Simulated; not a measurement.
Take RbBr in the rock salt structure (space group Fm-3m, No. 225; a = 6.843 Å) as the base. Axes: x, y, z lie along the cube axes.

Level of theory: PBEsol (plane waves to 420 eV, PAW, no spin-orbit coupling).

Perturbation: the cell is stretched by 3.00 % along z with no lateral relaxation, atoms relaxed at fixed cell.

### Question
Predict the stress tensor and what it implies for the stiffness.

### Answer
Stress of the strained cell less that of the base (GPa, compression positive):
```
  -0.12    0.00    0.00
   0.00   -0.12    0.00
   0.00    0.00   -0.80
```

Then −Δσ_ii/ε with ε = 0.0300 gives secant stiffness values (nonlinear terms included at this strain): C33 ≈ 27 GPa.

No phonon test of stability was made.

The program is a first-principles code.
